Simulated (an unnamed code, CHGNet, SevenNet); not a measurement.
**CaC2 (C2/m, No. 12; structure not from a measured cell): volume per atom by level of theory**

No measured value is used here.

| level (code) | value (Å³/atom) |
|---|---|
| CHGNet 0.3.0 (CHGNet) | 16.33 |
| CHGNet-r²SCAN (CHGNet) | 16.21 |
| SevenNet-l3i5 (SevenNet) | 16.38 |
| LDA (unnamed code) | 15.01 |
| PBE (unnamed code) | 16.34 |
| PBEsol (unnamed code) | 15.64 |
| PBE-D3(BJ) (unnamed code) | 15.82 |
| PBE-D4 (unnamed code) | 15.94 |
| r²SCAN (unnamed code) | 16.15 |
| r²SCAN-D4 (unnamed code) | 16.01 |
| r²SCAN+rVV10 (unnamed code) | 15.95 |

CHGNet 0.3.0, CHGNet-r²SCAN, SevenNet-l3i5, LDA, PBE, PBEsol, PBE-D3(BJ), PBE-D4, r²SCAN, r²SCAN-D4, r²SCAN+rVV10: the relaxation could not lower the start's symmetry, so the cell can be a saddle point above a distorted one. The unnamed code's density-functional and Hartree–Fock values are scalar-relativistic unless marked +SOC, with PAW data made under PBE.

Machine-learned potentials (CHGNet 0.3.0, CHGNet-r²SCAN, SevenNet-l3i5) are trained on DFT data, which may include these solids.

The unnamed code is a quantum-chemistry and plane-wave program.
